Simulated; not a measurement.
For CsCl-type FeTi, LDA (PAW) gives:

```
Property                    Value
-------------------  ------------
lattice parameter a       2.886 Å
cohesive energy      7.00 eV/atom
```

**Question.** What does PBE-D3(BJ) (plane waves, PAW) give for the same quantities?

**Answer.** 
- lattice constant a: 2.919 Å (goes up by 1.1 %)
- cohesive energy: 6.07 eV/atom (falls by 0.93 eV/atom)

Changes are worked out from the printed values.

Unless a cell is named, each level is at its own relaxed cell (LDA 12.01, PBE-D3(BJ) 12.44 Å³/atom).

The crystal itself was run without spin with LDA, PBE-D3(BJ).

The program's density-functional and Hartree–Fock values are scalar-relativistic unless marked +SOC, with PAW data made under PBE.
